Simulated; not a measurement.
The starting structures come from a database of crystals and need not be the phases stable at ambient conditions.

Given:

```xyz
20
Lattice="5.1539 0.0000 0.0000 2.5766 4.8944 0.0000 -0.0028 -2.7150 8.5046" Properties=species:S:1:pos:R:3 pbc="T T T"
Li     5.1493     3.9133     1.2502
Li     2.5689     2.5544     5.5008
Li     5.1558     0.7955     3.3831
Li     2.5820    -0.5672     7.6303
Nb     5.1537     0.1541     0.0493
Nb     2.5742    -1.2024     4.3016
Nb     2.5753     1.9228     2.1746
Nb     5.1519     0.5641     6.4277
O      1.8963     0.1070     3.1008
O      1.6745     0.9395     0.4899
O      4.1591     0.5819     1.6116
O      6.0558     2.7081     2.6169
O      3.5704     2.3501     3.7369
O      4.4732    -1.2527     7.3522
O      3.2557     3.2314     0.9746
O      4.2491    -0.4193     4.7430
O      1.5813    -0.7756     5.8639
O      3.4774     1.3487     6.8691
O      6.1462     0.9931     7.9892
O      5.8292     1.8725     5.2252
```

Space group of this cell: P1. The cell is taken as given; by r2SCAN its mean pressure is -5.4 GPa.

The numbers are results of r2SCAN (plane waves, PAW), not measurements.

The current runs along the normal of the first two printed vectors; no spin-orbit coupling. Scaled by the factor s: both lengths across the current (ions clamped). The meshes follow the cell: 8×8×4 and 8×6 across at s = 0.98, 8×8×4 and 8×6 across at s = 1.00, 8×6×4 and 8×6 across at s = 1.02.

| s | mean pressure (GPa) | band gap (eV) |
|---|---|---|
| 0.98 | 3.3 | ? |
| 1.00 | -5.4 | 3.84 |
| 1.02 | -12.5 | 3.65 |

Problem. Take the slope of the band gap against ln s from the two given rows, extrapolate to s = 0.98, and say what the run there gives.

Solution. Slope = (3.65 − 3.84) / ln 1.02 = -9.59 eV. The line gives 3.84 + (-9.59) × ln 0.98 = 4.03 eV. The run gives 4.02 eV, which is on the line within the rounding of the gaps.
